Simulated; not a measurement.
## Response to strain in AlN

Base system: AlN in the wurtzite structure (space group P6_3mc, No. 186; a = 3.1302 Å, c = 5.0180 Å). Axes: x lies along a and z along c of the hexagonal cell.

Strains are applied to the cell and any free atomic positions relax.

All numbers come from DFT with PBE, PAW potentials and a 420 eV plane-wave cutoff, spin-orbit coupling left out.

Notes on the quantities. energy relative to the base: free energy F.

```tsv
variant	band gap	energy relative to the base	volume per atom	electron mass
base	4.03 eV	0 meV/atom	10.65 Å³	–
uniaxial strain ε_xx = +0.60 %	3.97 eV	+0.4 meV/atom	10.71 Å³	0.29 mₑ along x, 0.29 mₑ along y, 0.28 mₑ along z (at Γ)
uniaxial strain ε_xx = +1.20 %	3.90 eV	+1.7 meV/atom	10.77 Å³	0.29 mₑ along x, 0.29 mₑ along y, 0.28 mₑ along z (at Γ)
uniaxial strain ε_xx = +1.80 %	(withheld)	+3.9 meV/atom	10.84 Å³	0.28 mₑ along x, 0.29 mₑ along y, 0.28 mₑ along z (at Γ)
uniaxial strain ε_xx = +2.40 %	3.77 eV	+6.8 meV/atom	10.90 Å³	0.28 mₑ (at Γ)
uniaxial strain ε_xx = +3.00 %	(withheld)	(withheld)	10.96 Å³	0.28 mₑ (at Γ)
```

**Question.** Fill in the withheld entries from the trend.

**Answer.** 
- uniaxial strain ε_xx = +1.80 %, band gap: 3.84 eV
- uniaxial strain ε_xx = +3.00 %, band gap: 3.70 eV
- uniaxial strain ε_xx = +3.00 %, energy relative to the base: +11 meV/atom

Effective masses come from finite differences of ±0.01 Å⁻¹. Whether these cells are dynamically stable was not tested.
